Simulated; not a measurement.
The reference is an 8-atom supercell of Ge in the diamond structure (space group Fd-3m, No. 227; a = 5.762 Å) at its relaxed geometry.

Method: PBE (PAW, spin-orbit coupling left out), earlier PAW set.

One neutral defect a cell, atoms relaxed at fixed cell.

One change was made to it. Results:

| quantity | base | after |
|---|---|---|
| largest displacement of a host atom from its site in the perfect cell | – | 0.09 Å |
| pressure | 0.0 GPa | 3.9 GPa |

Task: What was done to the base?
A) Ge vacancy
B) Ni on a Ge site
C) Ge interstitial (started 2.35 Å from the nearest host atom), symmetric start
D) Sn on a Ge site

Result: D, Sn on a Ge site. For comparison, the pressure in the other runs: Ge vacancy gives -0.8 GPa; Ge interstitial (started 2.35 Å from the nearest host atom), symmetric start gives 9.9 GPa; Ni on a Ge site gives -3.0 GPa.

Other magnetic orders, which the real material may have, were not ruled out. The cell is small, so the values are those of an ordered compound at a high defect concentration; dilute-limit values will differ. Defects with a symmetric start kept the site's symmetry and may sit on a saddle; the others started slightly shaken. Starting moments died away, wholly or in part, for Ni on a Ge site; another magnetic solution may exist. Spin-polarised in the final run: Ni on a Ge site; the other runs are not.
